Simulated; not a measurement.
HfO2 (Pbca, No. 61, 24 atoms in the cell; start mp-1858; a measured phase of this formula has another space group), treated with PBEsol (plane waves, PAW).

Run with plane-wave cutoff 520 eV, 8×4×8 k mesh (along the axes of the cell as run), Fermi–Dirac smearing 0.01 eV, scalar-relativistic PAW data made under PBE.

Cell (relaxed at this level):

HfO2 has the orthorhombic space group Pbca (No. 61), Pearson symbol oP24. Conventional cell: a = 5.046 Å, b = 9.982 Å, c = 5.218 Å, α = 90.00°, β = 90.00°, γ = 90.00°. Hf on 8c is surrounded by 7 O at 2.040–2.207 Å. O1 on 8c is coordinated by 4 Hf at 2.137–2.207 Å. O2 on 8c is surrounded by 3 Hf at 2.040–2.158 Å (trigonal planar). (Neighbours: up to the widest gap in distance over summed covalent radii, below 1.35, at either atom; cation-cation and far metal-metal contacts left out.)

Question: What does this level give for the band gap, smallest direct gap on the k points sampled and Γ–Γ gap?

Answer: 
- band gap = 4.24 eV
- smallest direct gap on the k points sampled = 4.38 eV
- Γ–Γ gap = 4.48 eV

Spin–orbit coupling is not included.

Static lattice: no zero-point or thermal effects.

A start named mp-… is a Materials Project structure, which need not be a measured phase.
